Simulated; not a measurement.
A geometry from early in the relaxation of Li on the (111) surface of silicon (2x1 π-bonded chains, buckling started the other way; a constructed slab, bottom: 2 H on 2 bottom sites), one in a cell of 52 Å², started at the site 'top Si #2'.

```
CELL_PARAMETERS angstrom
      7.73575     0.00000     0.00000
      0.00000     6.69935     0.00000
      0.00000     0.00000    31.00000
ATOMIC_POSITIONS crystal
  Si 0.00000 0.00000 0.35909
  Si 0.50000 0.00000 0.35909
  Si 0.25000 0.50000 0.35909
  Si 0.75000 0.50000 0.35909
  Si 0.00000 0.33333 0.38456
  Si 0.50000 0.33333 0.38456
  Si 0.25000 0.83333 0.38456
  Si 0.75000 0.83333 0.38456
  Si 0.00000 0.33718 0.46036
  Si 0.50000 0.33718 0.46036
  Si 0.25000 0.82915 0.46124
  Si 0.75000 0.82915 0.46124
  Si 0.25000 0.16598 0.48307
  Si 0.75000 0.16598 0.48307
  Si 0.00000 0.66697 0.48922
  Si 0.50000 0.66697 0.48922
  Si 0.25000 0.16166 0.55780
  Si 0.75000 0.16306 0.55800
  Si 0.99978 0.66378 0.56760
  Si 0.50022 0.66378 0.56760
  Si 0.00001 0.01014 0.58684
  Si 0.49999 0.01014 0.58684
  Si 0.25000 0.48286 0.58941
  Si 0.75000 0.48385 0.59023
  Si 0.99929 0.12908 0.65974
  Si 0.50071 0.12908 0.65974
  Si 0.25000 0.33617 0.66052
  Si 0.75000 0.33888 0.66187
  Si 0.00152 0.83477 0.70382
  Si 0.49848 0.83477 0.70382
  Si 0.25000 0.67080 0.68202
  Si 0.75000 0.66926 0.68606
  H  0.00000 0.00048 0.31059
  H  0.50000 0.00048 0.31059
  H  0.25000 0.49986 0.31055
  H  0.75000 0.49986 0.31055
  Li 0.25000 0.69581 0.76227
```

Model: 37-atom slab, 12.2 Å thick at the start with caps and adatoms under the adsorbate (thin: gaps and levels are the slab's own), 3x3x1 mesh, Fermi-Dirac 0.01 eV, dipole correction, one frame; start symmetry kept, larger cells not searched; spin-polarised, no spin-orbit, no U, no dispersion correction.

Problem. Which of the free atoms feel forces over three tenths of the largest with PBE, and what are they? Held atoms (counted from 1): 1, 2, 3, 4, 5, 6, 7, 8, 9, 10, 11, 12, 13, 14, 15, 16, 33, 34, 35, 36.

Solution. 

```json
[
 {"atom": "Si31", "Fx (eV/Å)": "0.00", "Fy": "-0.01", "Fz": "-0.54"},
 {"atom": "Li37", "Fx (eV/Å)": "0.00", "Fy": "0.28", "Fz": "-0.01"},
 {"atom": "Si29", "Fx (eV/Å)": "0.03", "Fy": "0.00", "Fz": "0.23"},
 {"atom": "Si30", "Fx (eV/Å)": "-0.03", "Fy": "0.00", "Fz": "0.23"}
]
```
